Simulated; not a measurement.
A self-consistent single point of GeTe (P1, 2 atoms in the cell) with the unnamed code

Computed with PBE (plane waves, PAW; the unnamed code).

The input file:

Unnamed-code input:
```yaml
# GeTe
crystal:
  lattice:
    - [2.094495, 1.209257, 3.679027]
    - [-2.094495, 1.209257, 3.679027]
    - [0.000000, -2.418515, 3.679027]
  atoms:
    - { symbol: Ge, position: [0.983001, 1.011730, 1.000536] }
    - { symbol: Te, position: [0.538006, 0.509277, 0.520471] }
basis:
  ecutwfc: 420.0 eV
kpoints:
  mp_grid:
    grid: [7, 7, 7]
hamiltonian:
  xc: pbe
  pseudopotentials:
    kind: paw
scf:
  occupations:
    method: fixed
output:
  forces: true
  eigenvalues: true
  stress: true
```

Log, with long lists cut:

```
WARN dft: RAYON_NUM_THREADS=1 ignored (pool sized by the plan → 1); use --threads N
Pseudopotentials: kind: paw
Pseudopotential: Ge, paw, valence charge 14
Pseudopotential: Te, paw, valence charge 16
Crystal: 2 atoms, lattice volume = 55.909 Å³
Basis set: ecut = 420 eV, 1087 PW (Γ), exchange–correlation on 60×60×60 points (8 copies of the dense FFT grid, shifted against one another)
Bands: 19, of which v1, the nominal top of the filled ones, is band 15 counted from 1 (14 counted from 0)
Symmetry: 1 space group operations
Space group: P1 (ITA 1), of the structure as read, at distance tolerance 3.8e-5 Å
k-points: 172 of 343 (time reversal used)
Initial density: superposition of atomic densities (neutral atoms: chi_scale 0, normalization atom), corrected by the library's trained network
Initial wavefunctions: pseudopotential atomic-orbital guess
Eigensolver: davidson
Functional: x = pbe(κ = 0.804, μ = 0.2195149727645171), c = pbe(β = 0.06672455060314922)
SCF iter   1: F=—  HF=-11275.112839 eV  |F-HF|=—  |Δ(HF+E_count)|=         —  Δρ=1.46e-3  dr2=1.29e-3  ethr=1.77e-3  ⟨swp⟩=4.9  Hψ=13693  notcnv=0  defer=331
all-band conjugate gradients solve this SCF's bands
preconditioner: auto → none
SCF iter   2: F=—  HF=-11275.111621 eV  |F-HF|=—  |Δ(HF+E_count)|=   1.22e-3  Δρ=5.18e-4  dr2=1.07e-4  ethr=4.32e-6  ⟨swp⟩=2.1  Hψ=7509  notcnv=0  defer=344
SCF iter   3: F=—  HF=-11275.111690 eV  |F-HF|=—  |Δ(HF+E_count)|=   6.90e-5  Δρ=2.53e-4  dr2=2.00e-5  ethr=3.56e-7  ⟨swp⟩=3.0  Hψ=5013  notcnv=0  defer=343
SCF iter   4: F=—  HF=-11275.111719 eV  |F-HF|=—  |Δ(HF+E_count)|=   2.87e-5  Δρ=7.83e-5  dr2=3.61e-6  ethr=6.66e-8  ⟨swp⟩=2.0  Hψ=4128  notcnv=0  defer=200
SCF iter   5: F=—  HF=-11275.111721 eV  |F-HF|=—  |Δ(HF+E_count)|=   2.02e-6  Δρ=1.88e-5  dr2=2.01e-7  ethr=1.20e-8  ⟨swp⟩=3.0  Hψ=4973  notcnv=0  defer=204
SCF iter   6: F=-11275.111721 eV  HF=-11275.111721 eV  |F-HF|=1.39e-8  |Δ(HF+E_count)|=   4.47e-8  Δρ=6.27e-6  dr2=1.17e-8  ethr=3.33e-10  ⟨swp⟩=8.1  Hψ=17455  notcnv=0
SCF 1 converged in 6 iterations: F = -11275.111721 eV  dr2 = 1.17e-8
SCF converged after 6 iterations
Free energy (F): -11275.111721 eV
Harris-Foulkes:  -11275.111721 eV  (|F-HF|=1.39e-8)
Internal energy: -11275.111721 eV  (E = F + TS)
E sigma→0 (E₀):  -11275.111721 eV
Fermi energy:    8.741905 eV
--- Per-component energies (eV) ---
  E_band       = -406.062796
  E_kinetic    = 289.067443
  E_local      = -3582.012967  (includes V_loc(G=0)·N_el)
  E_nonlocal   = 103.484604
  E_hartree    = 1817.260624
  E_xc         = -199.201923
  E_vxc        = -167.642467  (∫ρ·V_xc dr)
  E_paw        = -6677.099273  (= ΣΔE_a)
  E_vpaw       = -683.479831  (= ΣTr[D̂ρ^β])
  E_aug_tail   = 0.000120  (compensation charges beyond the density's cutoff)
  E_ewald      = -3026.610348
  E_smearing   = -0.000000  (= −TS)
  E_closure    = -0.000000  (closes the sum)
  Σ components = -11275.111721   (vs F -11275.111721, Δ=0.00e0)
--- Forces (eV/Å), atoms counted from 1 ---
  atom   1  Ge     0.09001892    -0.01336487    -0.17661910
  atom   2  Te    -0.09002109     0.01336625     0.17660779
  max |Σ_I F_I| component: 1.13e-5 eV/Å
--- Stress (GPa, compression-positive) ---
        0.697967      -0.089832       0.893372
       -0.089832       0.383809       0.048361
        0.893372       0.048361      -1.452921
  P = ⅓ Tr σ = -0.1237 GPa (-1.237 kbar)
  The stress holds the Pulay correction. Without it, at fixed plane waves, as pw.x and ABINIT print it: P = -0.1490 GPa
--- Band table (eV; the first three rows and the last of 172) ---
  k-point 0: bands = ["-28.0560", "-28.0531", "-28.0471", "-28.0411", "-28.0400", "-16.0148", "-16.0110", "-16.0047", "-16.0035", "-15.9989", "-4.1078", "3.7892", "6.7835", "7.2125", "7.4499", "11.7406", "11.9034", "12.3077", "14.4749"]
  k-point 1: bands = ["-28.0559", "-28.0528", "-28.0470", "-28.0412", "-28.0397", "-16.0150", "-16.0107", "-16.0049", "-16.0035", "-15.9987", "-3.9026", "3.0350", "6.8374", "7.2538", "7.6226", "11.2224", "11.4108", "11.7115", "14.2696"]
  k-point 2: bands = ["-28.0559", "-28.0520", "-28.0469", "-28.0413", "-28.0391", "-16.0154", "-16.0101", "-16.0058", "-16.0032", "-15.9982", "-3.3215", "1.5403", "6.8937", "7.2159", "8.0557", "10.1406", "10.3406", "10.6540", "14.8508"]
  k-point 171: bands = ["-28.0559", "-28.0530", "-28.0453", "-28.0410", "-28.0386", "-16.0172", "-16.0090", "-16.0052", "-16.0031", "-15.9980", "-2.4416", "0.2918", "5.6328", "6.8447", "7.7376", "10.1180", "10.2617", "11.3021", "15.9409"]
```

The run converged in 6 iterations.

The starting cell comes from a database of computed structures (which also holds hypothetical and non-ambient phases and stackings), without a prior relaxation at this level. Its atoms were displaced at random from the sites of space group no. 160. Spin-orbit coupling is off. The unnamed code's pressure includes its estimate of the finite-basis (Pulay) stress.
